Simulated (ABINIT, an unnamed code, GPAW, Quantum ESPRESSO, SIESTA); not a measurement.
# One structure in several programs: BaS3 (P-42_1m, 8 atoms in the cell)

Self-consistent single point.

```xyz
8
Lattice="6.9520 0.0000 0.0000 0.0000 6.9520 0.0000 0.0000 0.0000 4.2160" Properties=species:S:1:pos:R:3 pbc="T T T"
Ba     3.4760     3.4760     0.0000
Ba     0.0000     0.0000     0.0000
S      4.7126     5.7153     2.0034
S      5.7153     2.2394     2.2126
S      2.2394     1.2366     2.0034
S      1.2366     4.7126     2.2126
S      3.4760     0.0000     0.8917
S      0.0000     3.4760     3.3243
```

Shared settings, as the unnamed code writes them: kpoints.mp_grid.grid = 3 3 4; scf.occupations.method = fermi_dirac; scf.occupations.width = 0.05 eV. Potentials and cutoffs stand in the table.

```json
[
 {"code": "GPAW", "model": "PBEsol, GPAW PAW datasets PBEsol (made by gpaw-setup)", "pressure (GPa)": "-1.71", "largest force (eV/Å)": "0.268", "gap on the mesh (eV)": "1.333", "cutoff": "550 eV"},
 {"code": "unnamed code", "model": "PBEsol, PAW files made with PBE", "pressure (GPa)": "-2.10", "largest force (eV/Å)": "0.245", "gap on the mesh (eV)": "1.375", "cutoff": "default"},
 {"code": "SIESTA", "model": "GGA PBEsol, numerical atomic orbitals DZP, PseudoDojo PBEsol standard norm-conserving potentials (rewritten from UPF to PSML)", "pressure (GPa)": "-1.05", "largest force (eV/Å)": "0.830", "gap on the mesh (eV)": "1.962", "cutoff": "grid 300 Ry"},
 {"code": "ABINIT", "model": "PBEsol, norm-conserving pseudopotentials (PseudoDojo nc-sr-04 PBEsol standard)", "pressure (GPa)": "-2.14", "largest force (eV/Å)": "0.228", "gap on the mesh (eV)": "1.368", "cutoff": "56 Ry"},
 {"code": "Quantum ESPRESSO", "model": "PBEsol, PseudoDojo standard norm-conserving (PBESOL) pseudopotentials", "pressure (GPa)": "-2.14", "largest force (eV/Å)": "0.228", "gap on the mesh (eV)": "1.368", "cutoff": "60 Ry"}
]
```

Size of the force on each atom (eV/Å): Sizes of forces hide their directions.

| code | Ba1 | Ba2 | S3 | S4 | S5 | S6 | S7 | S8 |
|---|---|---|---|---|---|---|---|---|
| GPAW | 0.000 | 0.000 | 0.268 | 0.268 | 0.268 | 0.268 | 0.243 | 0.243 |
| unnamed code | 0.000 | 0.000 | 0.245 | 0.245 | 0.245 | 0.245 | 0.214 | 0.214 |
| SIESTA | 0.000 | 0.000 | 0.830 | 0.830 | 0.830 | 0.830 | 0.642 | 0.642 |
| ABINIT | 0.000 | 0.000 | 0.228 | 0.228 | 0.228 | 0.228 | 0.199 | 0.199 |
| Quantum ESPRESSO | 0.000 | 0.000 | 0.228 | 0.228 | 0.228 | 0.228 | 0.199 | 0.199 |

Gaps are read on the mesh.

The spread over the programs that give each value: pressure within 1.09 GPa; largest force within 0.602 eV/Å; gap on the mesh within 0.629 eV.

SIESTA uses small atom-centred bases, whose incompleteness enters pressures, forces and empty levels differently from a plane-wave cutoff. The unnamed code's pressure is given at a fixed set of plane waves, as the other plane-wave codes print theirs. In the pressure, SIESTA (by 1.07) lies more than 1 GPa from the median of the plane-wave programs. In the gap, SIESTA (by 0.595) lies more than 0.12 eV from the median of the plane-wave programs. In the force vectors, SIESTA (by 0.596) lies more than 0.08 eV/Å from the median of the plane-wave programs.

On the base mesh (3 3 5) the same programs gave: the unnamed code pressure -2.11 GPa, gap on the mesh 1.375 eV; Quantum ESPRESSO pressure -2.14 GPa, gap on the mesh 1.368 eV; ABINIT pressure -2.15 GPa, gap on the mesh 1.368 eV; GPAW pressure -1.72 GPa, gap on the mesh 1.333 eV; SIESTA pressure -1.08 GPa, gap on the mesh 1.962 eV.

The starting cell comes from a database of computed structures (which also holds hypothetical and non-ambient phases and stackings), without a prior relaxation at this level.

Left out of this page: CP2K (on another mesh).

Keys are those of the unnamed code.
